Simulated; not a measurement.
The parent structure is AlN in the zinc blende structure (space group F-43m, No. 216; a = 4.378 Å). Axes: x, y, z lie along the cube axes.

Calculations: PBEsol (PAW, scalar-relativistic without spin-orbit coupling).

For the base:

| Item | Value |
|---|---|
| Smallest direct gap | 4.06 eV |

The change: uniaxial strain ε_yy = −1.47 %, all other strain components held at zero, atoms relaxed at fixed cell.

What does the calculation give for the smallest direct gap after the change?

The smallest direct gap increases by 0.09 eV, from 4.06 eV to 4.15 eV.

What happens to the hole mass?

The hole mass is 0.31 mₑ along y, 1.4 mₑ across (at Γ).

How does this affect the valence-band top at Γ?

The valence-band top at Γ (three highest levels, from the VBM) is 0.00, -0.06, -0.06 eV.

Masses are band curvatures over ±0.01 Å⁻¹ around the edge. No phonon test of stability was made. This is not the structure that AlN has at room temperature and ambient pressure.
